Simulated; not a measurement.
Starting geometry of a relaxation of a model of amorphous In₂₄O₃₇Zn, as a machine-learned potential (CHGNet) left it. It is a model cell: composition and starting density were chosen by hand, and all elements were melted together.

```xyz
62
Lattice="9.5676 0.0000 0.0000 0.0000 9.5676 0.0000 0.0000 0.0000 9.5676" Properties=species:S:1:pos:R:3 pbc="T T T"
In     7.6870     1.9077     6.6619
In     2.9484     7.5763     3.6782
In     6.1391     6.6370     5.4869
In     9.0687     8.6831     5.0458
In     7.8982     4.4081     3.5720
In     7.7248     7.9684     1.8380
In     2.0107     8.6808     7.1604
In     2.4265     5.9492     9.4520
In     9.5069     1.6844     2.8883
In     1.7027     4.7016     2.6917
In     1.3862     2.2350     5.5985
In     9.3732     5.8063     6.7612
In     4.5179     8.6632     0.0901
In     0.7080     2.6214     8.9604
In     2.8335     4.9059     6.4103
In     5.0740     4.9643     1.8400
In     5.6431     5.1651     8.3154
In     3.8561     2.0779     7.9969
In     5.2424     3.3652     4.9955
In     5.1236     0.1052     5.4318
In     7.6505     8.1948     8.1992
In     3.4400     1.5641     2.3237
In     1.2332     8.7850     1.1732
In     6.6710     2.0167     0.3348
O      4.9719     7.9152     4.3304
O      3.5058     4.3074     8.4881
O      7.0920     9.4042     6.1998
O      6.5803     9.0995     0.4040
O      2.6855     5.5977     4.3902
O      2.5353     8.2050     9.1315
O      9.1321     9.0482     2.9216
O      1.8368     6.6649     1.8953
O      0.7564     3.8734     6.9091
O      9.1371     1.2698     5.1699
O      9.3997     8.1242     7.0480
O      1.9054     1.5382     3.7224
O      7.7210     2.5280     2.2036
O      4.5424     1.3569     0.4113
O      3.4093     2.8717     5.9513
O      1.2263     1.3806     1.0973
O      5.8270     7.3063     7.5873
O      9.0913     7.9586     0.2587
O      1.7920     6.4049     7.4158
O      6.4356     4.1791     0.4608
O      7.8891     5.7093     8.2084
O      3.4314     3.7022     2.0488
O      8.2337     6.4925     5.0296
O      4.0634     0.0184     7.2210
O      7.3007     3.5412     5.4299
O      1.6950     8.4843     5.0956
O      3.3029     8.9849     2.0671
O      4.9916     5.0971     6.2879
O      7.9385     5.9445     2.1035
O      1.7546     1.3364     7.6255
O      4.5776     6.4438     0.4443
O      5.0507     1.5580     3.9053
O      0.2925     3.7348     3.8022
O      5.8304     5.0620     3.7365
O      8.3973     1.7355     8.6505
O      0.7749     4.4683     0.5028
O      5.9045     2.5719     7.7638
Zn     8.4446     5.1665     0.4145
```

The numbers are results of PBE, scalar-relativistic without spin-orbit coupling (plane waves to 420 eV, PAW), not measurements. Sampling: the zone centre alone; Fermi-Dirac width 0.02 eV; no spin polarisation. The cell may change its shape at fixed volume.

Cut-offs for bonds: In-In 3.12 Å, In-O 2.64 Å, In-Zn 2.90 Å, O-O 1.58 Å, O-Zn 2.26 Å, Zn-Zn 2.68 Å. Two cations that share two anions don't count as bonded, nor two that share one unless they lie closer than In-In 3.04 Å, In-Zn 2.82 Å, Zn-Zn 2.61 Å.

**Question.** What does the relaxation do?

**Answer.** The energy falls by 32 meV/atom in 19 steps, and the largest force component goes from 0.39 to 0.022 eV/Å. The calculation finished and met its thresholds. Stress components of up to 0.9 GPa stay. Mean coordination at one set of cut-offs (metal atoms count anions alone where O, N, F or Cl are present): In 5.42 to 5.50, O 3.62 to 3.68, Zn 4.00 to 4.00.

**Question.** How do the atoms move (Å, apart from the cell's own change and a common shift)?

**Answer.** 
```
atom     dx     dy     dz
----  -----  -----  -----
O61   -0.15  -0.47  -0.69
O44   -0.64  -0.33  -0.38
O26   -0.66  -0.39   0.06
O36    0.02   0.70  -0.22
O53   -0.58  -0.02  -0.37
In21   0.29   0.57  -0.07
O45    0.16  -0.62   0.03
O41    0.61   0.08  -0.13
Zn62   0.41   0.41  -0.05
In11   0.26  -0.48  -0.05
O33   -0.40  -0.37  -0.06
In1    0.39   0.27  -0.17
In17   0.42   0.28   0.02
In20   0.19   0.09   0.40
O57   -0.25   0.30  -0.22
O50    0.09   0.43   0.07
O48   -0.01  -0.30   0.26
O40   -0.37  -0.08  -0.09
In10   0.17  -0.13   0.28
O27    0.27   0.16  -0.13
O51   -0.16   0.17   0.21
O34    0.15   0.07  -0.25
O49    0.04   0.29   0.03
In22   0.20   0.15   0.16
O29   -0.04   0.11   0.26
In19   0.07  -0.01   0.27
O25   -0.04   0.11   0.24
O30   -0.09  -0.16   0.19
O59   -0.12  -0.21  -0.10
In8    0.02  -0.18   0.19
O52   -0.04   0.07   0.24
In7   -0.04  -0.19   0.14
In12  -0.14  -0.18  -0.08
In2    0.02   0.14   0.19
O32    0.09  -0.03   0.22
O43   -0.13  -0.19   0.03
In9   -0.05   0.19  -0.11
O46    0.08   0.19  -0.09
In5   -0.14   0.15  -0.09
In16   0.18   0.04  -0.12
O55    0.04   0.01  -0.19
O42   -0.01  -0.19  -0.03
O54    0.04  -0.18   0.04
O56   -0.03   0.00   0.18
O47   -0.05   0.05  -0.13
In6   -0.02   0.08  -0.12
In23   0.01  -0.07   0.13
In15   0.03  -0.06   0.13
In14   0.10   0.02  -0.09
O35    0.06  -0.10  -0.06
O37   -0.12   0.03  -0.01
In18   0.01  -0.04   0.09
In24   0.05  -0.08   0.03
O60   -0.02   0.00   0.10
In13  -0.07   0.02  -0.06
O58   -0.08  -0.02   0.02
O39   -0.04  -0.05   0.05
O38    0.00  -0.04   0.06
In3    0.02  -0.02  -0.07
O31    0.02  -0.05  -0.04
O28   -0.02   0.05  -0.01
In4   -0.01   0.01  -0.04
```
